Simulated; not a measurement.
# SrTe, response to strain

The reference is SrTe in the rock salt structure (space group Fm-3m, No. 225; a = 6.607 Å). Axes: x, y, z lie along the cube axes.

Strains are applied to the cell and any free atomic positions relax; under biaxial strain the out-of-plane vector relaxes too.

The values are results of DFT with PBEsol, PAW potentials and a 420 eV plane-wave cutoff, without spin-orbit coupling, not measurements.

| biaxial strain, plane normal [111], relaxed out of plane (%) | out-of-plane strain (%) |
|---|---|
| -2.5 | 2.30 |
| -2.08 | 1.92 |
| -1.67 | ? |
| -1.25 | 1.16 |
| -0.83 | 0.77 |
| -0.42 | 0.38 |
| 0 | 0.00 |

Task: Fit ε⊥ = −νε + γε² (strains in %) to the rows shown and predict the withheld row.

Result: Least squares on the printed values gives ν = 0.93 (the biaxial Poisson response) and γ = -0.003 (largest residual 0.01 %); this predicts 1.54 %, and the run gives 1.55 %, in agreement.

Whether these cells are dynamically stable was not tested.
